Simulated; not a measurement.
Input for Cu-slab alone, frozen as in the stack:

Input:
```yaml
crystal:
  lattice:
    - [6.570953621, 0.0, 0.0]
    - [-3.28547681, 5.690612763, 0.0]
    - [0.0, 0.0, 30.443]
  atoms:
    - { symbol: Cu, position: [0.19311938, 0.23648323, 0.4970599] }
    - { symbol: Cu, position: [0.333333333, 0.666666667, 0.495285758] }
    - { symbol: Cu, position: [0.474070693, 0.094703839, 0.496682312] }
    - { symbol: Cu, position: [0.620633146, 0.525929307, 0.496682312] }
    - { symbol: Cu, position: [0.76351677, 0.956636149, 0.4970599] }
    - { symbol: Cu, position: [0.905296161, 0.379366854, 0.496682312] }
    - { symbol: Cu, position: [0.043363851, 0.80688062, 0.4970599] }
    - { symbol: Cu, position: [0.381043503, 0.476607423, 0.564423035] }
    - { symbol: Cu, position: [0.523392577, 0.904436079, 0.564423035] }
    - { symbol: Cu, position: [0.666666667, 0.333333333, 0.564367197] }
    - { symbol: Cu, position: [0.808673578, 0.76301792, 0.565139719] }
    - { symbol: Cu, position: [0.954344343, 0.191326422, 0.565139719] }
    - { symbol: Cu, position: [0.095563921, 0.618956497, 0.564423035] }
    - { symbol: Cu, position: [0.23698208, 0.045655657, 0.565139719] }
    - { symbol: Cu, position: [0.4285714, 0.2857143, 0.632582018] }
    - { symbol: Cu, position: [0.5714286, 0.7142857, 0.632928348] }
    - { symbol: Cu, position: [0.7142857, 0.1428571, 0.632582018] }
    - { symbol: Cu, position: [0.8571429, 0.5714286, 0.632582018] }
    - { symbol: Cu, position: [1.0, 0.0, 0.633161811] }
    - { symbol: Cu, position: [0.1428571, 0.4285714, 0.632928348] }
    - { symbol: Cu, position: [0.2857143, 0.8571429, 0.632928348] }
    - { symbol: Cu, position: [0.1904762, 0.2380952, 0.701708516] }
    - { symbol: Cu, position: [0.333333333, 0.666666667, 0.701857329] }
    - { symbol: Cu, position: [0.4761905, 0.0952381, 0.70141883] }
    - { symbol: Cu, position: [0.6190476, 0.5238095, 0.70141883] }
    - { symbol: Cu, position: [0.7619048, 0.952381, 0.701708516] }
    - { symbol: Cu, position: [0.9047619, 0.3809524, 0.70141883] }
    - { symbol: Cu, position: [0.047619, 0.8095238, 0.701708516] }
  symmetry: { detect: true }
basis:
  ecutwfc: 420
  ecutrho_ratio: 4
  xc_grid: 2
kpoints:
  mp_grid: { grid: [6, 6, 1] }
hamiltonian:
  xc: pbe
  dispersion: d3bj
  pseudopotentials: { kind: paw }
scf:
  n_extra_bands: 64
  occupations: { method: fermi_dirac, width: 0.05 }
output:
  forces: true
  eigenvalues: true
efield:
  axis: 3
  dipole_correction: true
```

Level of theory: PBE+D3(BJ) (plane waves to 420 eV, PAW). Spin–orbit coupling is left out. Its k-point mesh 6×6×1, Fermi–Dirac width 0.05 eV. A dipole correction is on.

Q: What does the end of the output print (band table and long remarks left out, numbers rounded to eight decimals)?

A: 
```
SCF converged after 11 iterations
an eigenvalue changed by more than its tolerance at an iteration that met the thresholds in force, so the SCF went on 1 time …
Free energy (F): -185510.791496 eV
Harris-Foulkes:  -185510.791496 eV  (|F-HF|=3.61e-7)
Internal energy: -185510.710282 eV  (E = F + TS)
E sigma→0 (E₀):  -185510.750889 eV
Entropy (-TS):   -0.081214 eV (-2.901 meV/atom)
Fermi energy:    1.393301 eV
Dipole field:    D = -0.000309 V/Å  (p = -0.001943 e·Å, saw-weighted, corrected)
Work function:   Φ+ = 4.9484 eV   Φ− = 4.9389 eV
Levels:          The Fermi level and band energies are counted from a zero that moves with the ramp; work functions are not
--- Per-component energies (eV) ---
  E_band       = -18237.953965
  E_kinetic    = 8410.025789
  E_local      = -1980212.450484  (includes V_loc(G=0)·N_el)
  E_nonlocal   = 10922.082727
  E_hartree    = 979267.679455
  E_xc         = -2506.435258
  E_vxc        = -3234.021773  (∫ρ·V_xc dr)
  E_paw        = -46564.917708  (= ΣΔE_a)
  E_vpaw       = -12658.992724  (= ΣTr[D̂ρ^β])
  E_aug_tail   = 0.008273  (compensation charges beyond the density's cutoff)
  E_efield     = 0.000000  (sawtooth field / dipole correction)
  E_vefield    = 0.001876  (∫n·V_field dr)
  E_ewald      = 845186.067938
  E_disp       = -12.771015  (pairwise vdW)
  E_smearing   = -0.081214  (= −TS)
  E_closure    = 0.000000  (closes the sum)
  Σ components = -185510.791496   (vs F -185510.791496, Δ=0.00e0)
--- Forces (eV/Å), atoms counted from 1 ---
  atom   1  Cu    -0.14252850     0.07313244    -0.14838440
  atom   2  Cu     0.00000000     0.00000000     0.02896703
  atom   3  Cu     0.06969339    -0.01001661    -0.12321001
  atom   4  Cu    -0.04352133    -0.05534794    -0.12321001
  atom   5  Cu     0.00792970    -0.15999952    -0.14838440
  atom   6  Cu    -0.02617206     0.06536455    -0.12321001
  atom   7  Cu     0.13459880     0.08686708    -0.14838440
  atom   8  Cu     0.00649617     0.01243884     0.10904210
  atom   9  Cu    -0.01402044    -0.00059358     0.10904210
  atom  10  Cu     0.00000000     0.00000000     0.11536428
  atom  11  Cu     0.04346104    -0.04622981     0.04301475
  atom  12  Cu    -0.06176671    -0.01452346     0.04301475
  atom  13  Cu     0.00752427    -0.01184527     0.10904210
  atom  14  Cu     0.01830567     0.06075327     0.04301475
  atom  15  Cu     0.00024859     0.01610350     0.02976481
  atom  16  Cu    -0.03804115    -0.00050964    -0.00404336
  atom  17  Cu    -0.01407033    -0.00783647     0.02976481
  atom  18  Cu     0.01382174    -0.00826703     0.02976481
  atom  19  Cu    0.00000000    0.00000000     0.01415836
  atom  20  Cu     0.01857922     0.03319942    -0.00404336
  atom  21  Cu     0.01946193    -0.03268979    -0.00404336
  atom  22  Cu     0.01131694     0.00834930     0.01472965
  atom  23  Cu    0.00000000     0.00000000    -0.00160312
  atom  24  Cu     0.00257947     0.00755008     0.02680649
  atom  25  Cu     0.00524883    -0.00600893     0.02680649
  atom  26  Cu    -0.01288918     0.00562611     0.01472965
  atom  27  Cu    -0.00782830    -0.00154115     0.02680649
  atom  28  Cu     0.00157224    -0.01397541     0.01472965
  max |Σ_I F_I| component: 4.66e-5 eV/Å
```

Cost: very roughly 6 core-minutes.
